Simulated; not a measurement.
This concerns the energy of the planar defects of cell A: its excess over the perfect crystal divided by two times its cross-section, so a mean of the two. Reaction: 40 Mo (bcc) → cell A.

Cell A: a periodic cell of Mo (bcc, Im-3m) with two planar defects parallel to (210), which are Σ5 symmetric tilt grain boundaries (the grains mirror each other across the plane), composition Mo40, 22.3 Å² in cross-section and 28.8 Å long, its in-plane vectors held at the host's; spin state with PBE: run without spin, k-point mesh 11×5×2.
```yaml
crystal:
  lattice:
    - [3.16109, 0.00000, 0.00000]
    - [0.00000, 7.06840, 0.00000]
    - [0.00000, 0.00000, 28.83653]
  atoms:
    - { symbol: Mo, position: [0.00000, 0.99237, 0.02451] }
    - { symbol: Mo, position: [0.00000, 0.61259, 0.06717] }
    - { symbol: Mo, position: [0.00000, 0.22382, 0.11402] }
    - { symbol: Mo, position: [0.00000, 0.82223, 0.16548] }
    - { symbol: Mo, position: [0.00000, 0.41959, 0.21281] }
    - { symbol: Mo, position: [0.50000, 0.31577, 0.03316] }
    - { symbol: Mo, position: [0.50000, 0.92028, 0.09431] }
    - { symbol: Mo, position: [0.50000, 0.51800, 0.13900] }
    - { symbol: Mo, position: [0.50000, 0.12243, 0.18896] }
    - { symbol: Mo, position: [0.50000, 0.71958, 0.23780] }
    - { symbol: Mo, position: [0.00000, 0.02073, 0.26277] }
    - { symbol: Mo, position: [0.00000, 0.61994, 0.31119] }
    - { symbol: Mo, position: [0.00000, 0.21750, 0.36060] }
    - { symbol: Mo, position: [0.00000, 0.82280, 0.40937] }
    - { symbol: Mo, position: [0.00000, 0.41917, 0.45406] }
    - { symbol: Mo, position: [0.50000, 0.31972, 0.28693] }
    - { symbol: Mo, position: [0.50000, 0.92023, 0.33642] }
    - { symbol: Mo, position: [0.50000, 0.51928, 0.38364] }
    - { symbol: Mo, position: [0.50000, 0.11484, 0.43681] }
    - { symbol: Mo, position: [0.50000, 0.74106, 0.48088] }
    - { symbol: Mo, position: [0.50000, 0.38263, 0.52451] }
    - { symbol: Mo, position: [0.50000, 0.76241, 0.56717] }
    - { symbol: Mo, position: [0.50000, 0.15118, 0.61402] }
    - { symbol: Mo, position: [0.50000, 0.55277, 0.66548] }
    - { symbol: Mo, position: [0.50000, 0.95541, 0.71281] }
    - { symbol: Mo, position: [0.00000, 0.05923, 0.53316] }
    - { symbol: Mo, position: [0.00000, 0.45472, 0.59431] }
    - { symbol: Mo, position: [0.00000, 0.85700, 0.63900] }
    - { symbol: Mo, position: [0.00000, 0.25257, 0.68896] }
    - { symbol: Mo, position: [0.00000, 0.65542, 0.73780] }
    - { symbol: Mo, position: [0.50000, 0.35427, 0.76277] }
    - { symbol: Mo, position: [0.50000, 0.75506, 0.81119] }
    - { symbol: Mo, position: [0.50000, 0.15750, 0.86060] }
    - { symbol: Mo, position: [0.50000, 0.55220, 0.90937] }
    - { symbol: Mo, position: [0.50000, 0.95583, 0.95406] }
    - { symbol: Mo, position: [0.00000, 0.05528, 0.78693] }
    - { symbol: Mo, position: [0.00000, 0.45477, 0.83642] }
    - { symbol: Mo, position: [0.00000, 0.85572, 0.88364] }
    - { symbol: Mo, position: [0.00000, 0.26016, 0.93681] }
    - { symbol: Mo, position: [0.00000, 0.63394, 0.98088] }
```

Reference: Mo (bcc, Im-3m), 1 atom in the cell, the relaxed perfect crystal repeated, atoms not moved again; spin state with PBE: run without spin, k-point mesh 11×5×50 on the run's own vectors.

Computed with an electronic-structure code (plane waves, PAW), the program's default PAW set, cutoff 420 eV, 500 eV for r2SCAN. The structures are at rest with PBE, within the held lattices; other levels are single points on them. Neutral cells; Fermi-Dirac smearing of at most 0.10 eV in the solids, energies taken to zero width. The lattices are those relaxed with PBE, so at other levels the solids can be strained, which adds to the spread. Larger cells are relaxed from a start prepared with the learned potential CHGNet, on a coarser mesh till forces fall under 0.03 eV/Å, which some starts already meet. A dispersion term (D3(BJ), or D4 for r2SCAN) was computed beside these levels and is taken off wherever the name lacks it. No zero-point or thermal terms. No structure search was made; lower ones may exist. Values are for these cell sizes. The meshes may leave some tens of mJ/m² unsettled. Cell A has symmetry Pmn2₁ within 0.02 Å and got no random move, so less symmetric positions, which may lie lower, weren't tried. Values are rounded to 10 mJ/m².

Give the value at the level r2SCAN.

2260 mJ/m², for 40 Mo (bcc) → cell A.

What do the other levels give, and how wide is the spread?


| Functional | value (mJ/m²) | less r2SCAN |
|---|---|---|
| PBE | 2040 | -220 |

The levels shown span 220 mJ/m², from PBE (2040) to r2SCAN (2260).

The program is a code for electronic structure.
